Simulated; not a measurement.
# What 2 layers does to AgI

Base system: AgI in the wurtzite structure (space group P6_3mc, No. 186; a = 4.651 Å, c = 7.597 Å). Axes: x lies along a and z along c of the hexagonal cell.

One thing is altered: a free-standing slab of 2 layers (8 atoms, 4 a layer) is cut normal to the y axis, with 15 Å of vacuum and the in-plane cell held at bulk.

Computed with r2SCAN/PAW, spin-orbit coupling left out. Settings: 7×5×1 k-points, 0.05 eV Fermi–Dirac smearing, for the changed cell.

The layer's space group (with vacuum) is Pmc2_1 (No. 26) and the shortest interatomic distance drops by 0.1215 Å, from 2.848 Å to 2.726 Å. The band gap grows by 0.37 eV, from 1.86 eV to 2.23 eV and the gap character is direct at Γ. The valence-band top at Γ (three highest levels, from the VBM) becomes 0.00, -0.36, -0.38 eV (base: 0.00, 0.00, -0.06 eV) and the excess energy per area of both faces (slab less bulk energy over the cell's area: twice a surface energy) comes out as 0.21 J/m². The thickness between the outermost nuclei comes out as 5.69 Å and the change of the spacing d12 from its bulk value of 1.343 Å is -31.6 %. The change of the spacing d23 from its bulk value of 2.685 Å amounts to +1.2 %.

Slab and bulk use different k-meshes, which limits the precision of the excess energy. Spin-orbit coupling, missing from the scalar runs, can matter with I. No phonon test of stability was made. Labels are those of the standard path for the cell's own space group.
